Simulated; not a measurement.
## A constructed model of the (111) surface of fcc Rh, p(2x2) surface alloy, Ga on one Rh site of the top plane (bottom of the slab: a bare face, its two planes held)

Computed with PBE (plane waves to 420 eV, PAW).

Set-up: 24 atoms, 11.0 Å thick at the start; mesh 8x8x1; 0.1 eV smearing; dipole correction on; 8 atoms held, the rest relaxed; start symmetry kept, larger cells not searched; no spin, no spin-orbit, no U. It is one candidate, not shown to be the stable structure of the face.

* **work function of the top face**: 4.95 eV
* **energy released by relaxation**: 0.033 eV
* **cost**: very roughly 6 core-minutes
